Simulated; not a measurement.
Take MoTe$_{2}$ (space group P6_3/mmc, No. 194; a = 3.434 Å, c = 13.329 Å; layered, stacked along the Cartesian z axis) as the base. Axes: x lies along a and z along c of the hexagonal cell.

Computed with Kohn–Sham DFT with the PBEsol-D3(BJ) functional, run with PAW and 420 eV plane waves, no spin-orbit coupling.

Perturbation: a pure shear with ε_xz = ε_zx = 0.0200, atoms relaxed at fixed cell.

Q: Predict the stress tensor and what it implies for the stiffness.

A: Stress of the strained cell less that of the base (GPa, compression positive):
```
   0.12    0.00   -1.77
   0.00    0.21    0.00
  -1.77    0.00    0.38
```

Then −Δσ/γ with γ = 2ε = 0.0400 gives secant stiffness values (nonlinear terms included at this strain): C55 ≈ 44 GPa.

As a check, the harmonic strain energy −½ V₀ Δσ:ε is 5.0 meV/atom; the computed energy rise is 5.2 meV/atom.

No phonon test of stability was made.
